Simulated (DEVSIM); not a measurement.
Structure: abrupt In0.49Ga0.51P p-n junction, at 300 K.

```tsv
layer (left to right)	material	thickness (μm)	Nd (cm⁻³)	Na (cm⁻³)	τn (s)	τp (s)
1	In0.49Ga0.51P	0.110	-	1.7e17	4.2e-8	4.2e-8
2	In0.49Ga0.51P	6.80	2.6e15	-	4.2e-8	4.2e-8
```

Left contact: ohmic. Right contact: ohmic. Voltage is applied to the left contact. Recombination: SRH at mid-gap. Mobility is μmin + (μ − μmin)/(1 + (N/Nref)^α).

The device is made up for the run: typed textbook-type constants, with dimensions and the other settings drawn at random. Values at 300 K.

| parameter | In0.49Ga0.51P |
|---|---|
| gap (eV) | 1.89 |
| affinity (eV) | 4 |
| permittivity | 11.8 |
| Nc (cm⁻³) | 9e17 |
| Nv (cm⁻³) | 1.3e19 |
| μn (cm²/Vs) | 1500 |
| μp (cm²/Vs) | 80 |
| μn,min | 400 |
| μp,min | 15 |
| Nref,n | 2e16 |
| Nref,p | 1.5e17 |
| αn | 0.7 |
| αp | 0.8 |

Model (solved in DEVSIM): 1D drift-diffusion, Boltzmann statistics, complete ionisation; no tunnelling, impact ionisation, image-force lowering or self-heating.

Question: Tabulate band edges, carrier densities and field at zero bias.

Answer: Energies count from the Fermi level of the right contact; mesh points crowd at the junctions.

```
x (μm)   Ec (eV)  Ev (eV)  n (cm⁻³)  p (cm⁻³)  field (V/cm)
-------  -------  -------  --------  --------  ------------
0.000      1.778   -0.112     < 1e2    1.7e17           ≈ 0
0.01627    1.778   -0.112     < 1e2    1.7e17           ≈ 0
0.03855    1.778   -0.112     < 1e2    1.7e17           -53
0.06552    1.777   -0.113     < 1e2    1.6e17          -790
0.09496    1.764   -0.126     < 1e2    1.0e17        -13000
0.1100     1.728   -0.162     < 1e2    2.5e16        -38000
0.1285     1.662   -0.228     < 1e2    1.9e15        -35000
0.1779     1.497   -0.393     < 1e2    3.2e12        -32000
0.2482     1.278   -0.612     < 1e2     6.9e8        -30000
0.3609     0.970   -0.920     < 1e2      4500        -25000
0.5710     0.529   -1.361     1.1e9     < 1e2        -17000
1.134      0.154   -1.736    2.3e15     < 1e2          -360
1.934      0.151   -1.739    2.6e15     < 1e2           ≈ 0
3.345      0.151   -1.739    2.6e15     < 1e2           ≈ 0
5.144      0.151   -1.739    2.6e15     < 1e2           ≈ 0
5.919      0.151   -1.739    2.6e15     < 1e2           ≈ 0
6.359      0.151   -1.739    2.6e15     < 1e2           ≈ 0
6.608      0.151   -1.739    2.6e15     < 1e2           ≈ 0
6.783      0.151   -1.739    2.6e15     < 1e2           ≈ 0
6.848      0.151   -1.739    2.6e15     < 1e2           ≈ 0
6.884      0.151   -1.739    2.6e15     < 1e2           ≈ 0
6.910      0.151   -1.739    2.6e15     < 1e2           ≈ 0
```
